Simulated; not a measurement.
Structure of molten Si24O47H2 (periodic cell): The frame is taken from the liquid, at a set temperature of 3200 K (mean kinetic temperature of the stretch 3166 K), run with the CHGNet potential and a short-range wall. O atoms were pushed apart under 1.9 Å during the dynamics, to hinder bonds among them. The volume is set by the preparation, not predicted. It is a model cell: composition and starting density were chosen by hand, and all elements were melted together. Formal charges leave 4 electrons over. The stretch lasted under a few ps.

```yaml
crystal:
  lattice:
    - [10.18709, 0.00000, 0.00000]
    - [0.00000, 10.18709, 0.00000]
    - [0.00000, 0.00000, 10.18709]
  atoms:
    - { symbol: Si, position: [0.55095, 0.92688, 0.85178] }
    - { symbol: Si, position: [0.10601, 0.42744, 0.68251] }
    - { symbol: Si, position: [0.04283, 0.16999, 0.70386] }
    - { symbol: Si, position: [0.36197, 0.29428, 0.07017] }
    - { symbol: Si, position: [0.87799, 0.03520, 0.52506] }
    - { symbol: Si, position: [0.33454, 0.58927, 0.76375] }
    - { symbol: Si, position: [0.61033, 0.46641, 0.70579] }
    - { symbol: Si, position: [0.56400, 0.65666, 0.37494] }
    - { symbol: Si, position: [0.44030, 0.24212, 0.57734] }
    - { symbol: Si, position: [0.31824, 0.77060, 0.02033] }
    - { symbol: Si, position: [0.28650, 0.33087, 0.32254] }
    - { symbol: Si, position: [0.33137, 0.11801, 0.82245] }
    - { symbol: Si, position: [0.78419, 0.68624, 0.17864] }
    - { symbol: Si, position: [0.99491, 0.75204, 0.39682] }
    - { symbol: Si, position: [0.78077, 0.38071, 0.20280] }
    - { symbol: Si, position: [0.89607, 0.15444, 0.08030] }
    - { symbol: Si, position: [0.80539, 0.92813, 0.01902] }
    - { symbol: Si, position: [0.00824, 0.31229, 0.44481] }
    - { symbol: Si, position: [0.87651, 0.60119, 0.64708] }
    - { symbol: Si, position: [0.41320, 0.54727, 0.18596] }
    - { symbol: Si, position: [0.67029, 0.17957, 0.37302] }
    - { symbol: Si, position: [0.70483, 0.79998, 0.61903] }
    - { symbol: Si, position: [0.09100, 0.99842, 0.95328] }
    - { symbol: Si, position: [0.28308, 0.75835, 0.52444] }
    - { symbol: O, position: [0.83647, 0.30662, 0.06301] }
    - { symbol: O, position: [0.81749, 0.12004, 0.39343] }
    - { symbol: O, position: [0.56937, 0.19345, 0.50298] }
    - { symbol: O, position: [0.01562, 0.14828, 0.98697] }
    - { symbol: O, position: [0.48379, 0.06153, 0.80501] }
    - { symbol: O, position: [0.21701, 0.03234, 0.86365] }
    - { symbol: O, position: [0.97024, 0.93407, 0.45154] }
    - { symbol: O, position: [0.94793, 0.92377, 0.95776] }
    - { symbol: O, position: [0.52112, 0.33139, 0.67366] }
    - { symbol: O, position: [0.95417, 0.68904, 0.23543] }
    - { symbol: O, position: [0.31184, 0.22995, 0.20558] }
    - { symbol: O, position: [0.73799, 0.95017, 0.55391] }
    - { symbol: O, position: [0.06380, 0.18349, 0.51786] }
    - { symbol: O, position: [0.67802, 0.74748, 0.27596] }
    - { symbol: O, position: [0.31233, 0.92310, 0.53827] }
    - { symbol: O, position: [0.41885, 0.68666, 0.47021] }
    - { symbol: O, position: [0.11607, 0.30574, 0.77411] }
    - { symbol: O, position: [0.40889, 0.32494, 0.42336] }
    - { symbol: O, position: [0.86865, 0.39128, 0.35903] }
    - { symbol: O, position: [0.10886, 0.32248, 0.32239] }
    - { symbol: O, position: [0.67217, 0.99348, 0.95495] }
    - { symbol: O, position: [0.34598, 0.17142, 0.67053] }
    - { symbol: O, position: [0.77131, 0.70139, 0.71289] }
    - { symbol: O, position: [0.75381, 0.78728, 0.03285] }
    - { symbol: O, position: [0.52254, 0.51547, 0.31333] }
    - { symbol: O, position: [0.28961, 0.67532, 0.90601] }
    - { symbol: O, position: [0.49402, 0.58829, 0.78181] }
    - { symbol: O, position: [0.40411, 0.70790, 0.17718] }
    - { symbol: O, position: [0.82390, 0.04381, 0.14234] }
    - { symbol: O, position: [0.74109, 0.53634, 0.16234] }
    - { symbol: O, position: [0.68420, 0.69812, 0.49962] }
    - { symbol: O, position: [0.77354, 0.46395, 0.68269] }
    - { symbol: O, position: [0.57570, 0.07360, 0.28562] }
    - { symbol: O, position: [0.04368, 0.55613, 0.74726] }
    - { symbol: O, position: [0.88388, 0.08686, 0.67825] }
    - { symbol: O, position: [0.27557, 0.48165, 0.24264] }
    - { symbol: O, position: [0.29895, 0.72964, 0.67393] }
    - { symbol: O, position: [0.66782, 0.28618, 0.25104] }
    - { symbol: O, position: [0.33031, 0.25103, 0.90399] }
    - { symbol: O, position: [0.20278, 0.88091, 0.04132] }
    - { symbol: O, position: [0.93941, 0.62382, 0.49120] }
    - { symbol: O, position: [0.06869, 0.44093, 0.53629] }
    - { symbol: O, position: [0.26246, 0.44582, 0.69976] }
    - { symbol: O, position: [0.45188, 0.85437, 0.96585] }
    - { symbol: O, position: [0.14876, 0.73023, 0.43001] }
    - { symbol: O, position: [0.58983, 0.83109, 0.73277] }
    - { symbol: O, position: [0.46557, 0.44382, 0.07329] }
    - { symbol: H, position: [0.38432, 0.97093, 0.58378] }
    - { symbol: H, position: [0.62074, 0.01534, 0.21041] }
```

These are PBE, scalar-relativistic without spin-orbit coupling (plane waves to 420 eV, PAW) values and carry that method's errors. Sampling: the zone centre alone; Fermi-Dirac width 0.1 eV; no spin polarisation.

Q: What static pressure (without the ions' kinetic part) does the frame have on this sampling and cutoff?

A: -0.83 GPa

Q: List the forces that the calculation returns.

A: 
```
atom     Fx     Fy     Fz
----  -----  -----  -----
Si1   -0.16  -0.79   3.55
Si2    1.58   3.83   1.89
Si3   -0.59  -2.86  -0.18
Si4    1.91   1.38  -3.21
Si5   -3.18  -0.76  -0.35
Si6   -1.40   1.88  -0.48
Si7   -2.17   0.11   0.44
Si8    0.62   2.98   3.05
Si9    1.94   2.21  -4.52
Si10   3.35   3.58   1.48
Si11  -4.21   3.11   0.35
Si12   4.90   1.76  -2.44
Si13   1.88   1.53  -0.92
Si14  -0.63  -0.09   0.28
Si15   2.03   1.85   1.86
Si16   0.63   7.76  -0.38
Si17  -2.64   1.91  -0.68
Si18  -0.22   4.26  -3.42
Si19   2.66  -3.13   0.07
Si20   0.11  -0.86   1.87
Si21  -3.76  -2.65  -0.80
Si22  -3.66   5.39  -2.04
Si23   1.10  -1.72   0.72
Si24   1.66   3.30  -2.53
O25    0.46  -0.71   1.54
O26    0.64   1.16   1.63
O27    3.49  -2.29  -1.72
O28    3.46  -1.02  -0.64
O29   -0.93  -0.49   0.90
O30   -1.86  -2.19   0.26
O31    2.04  -4.78  -1.67
O32    2.21  -0.75  -1.34
O33    2.34   4.57   2.93
O34   -2.24   2.20   1.54
O35    0.44  -1.93  -1.71
O36   -0.16  -2.94   1.08
O37   -1.63  -0.98   2.75
O38   -2.29  -0.44   0.67
O39   -0.52  -0.09  -0.99
O40    2.05  -0.18  -2.44
O41   -3.59  -4.12   0.40
O42   -3.06  -0.65   2.42
O43    0.83  -1.49  -0.75
O44    3.14  -0.73  -0.43
O45    0.34  -0.28  -1.81
O46   -3.68  -1.25  -0.87
O47    5.01  -1.27   2.76
O48    0.70  -5.64   3.84
O49    0.48   1.75  -0.79
O50   -1.01  -4.11  -1.70
O51    1.52  -2.71  -1.17
O52   -1.85  -0.21  -2.97
O53   -2.12  -4.81   1.36
O54    1.00  -2.59  -0.67
O55   -3.10  -1.65  -1.48
O56    0.70   0.43  -0.74
O57    1.69  -2.41  -1.63
O58   -4.50   2.22  -0.53
O59    1.86   2.18  -0.47
O60    0.99  -0.89   0.46
O61   -0.98  -3.56   3.06
O62   -0.75   0.51   0.60
O63    0.68   1.95   4.13
O64   -2.25   0.82   0.21
O65   -2.03   2.40   1.93
O66   -1.69  -2.94  -3.08
O67    4.42   4.52   0.89
O68    0.37   0.39  -0.89
O69    1.99   0.85   0.57
O70   -0.26   1.09  -0.47
O71   -1.66  -1.65  -0.73
H72   -0.87  -1.44  -0.62
H73   -1.57   2.21   2.78
```
(forces in eV/Å)
